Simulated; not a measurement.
For Cd2SnO4 (Pbam, No. 55, 14 atoms in the cell; start mp-5966), PBEsol (PAW) gives:

```
Property                        Value
---------------------  --------------
volume per atom         12.64 Å³/atom
enthalpy of formation  -1.387 eV/atom
```

Q: What does PBE-D4 (plane waves, PAW) give for the same quantities?

A: 
- equilibrium volume per atom: 12.89 Å³/atom (grows by 2.0 %)
- formation enthalpy: -1.416 eV/atom (moves by -0.029 eV/atom)

Changes are worked out from the printed values.

Unless a cell is named, each level is at its own relaxed cell (PBEsol 12.64, PBE-D4 12.89 Å³/atom).

Levels without +SOC leave out spin–orbit coupling, which shifts energies and cells of such heavy elements.

Caveats: the relaxation could not lower the start's symmetry, so the cell can be a saddle point above a distorted one (PBEsol, PBE-D4). The program's density-functional and Hartree–Fock values are scalar-relativistic unless marked +SOC, with PAW data made under PBE.

A start named mp-… is a Materials Project structure, which need not be a measured phase.
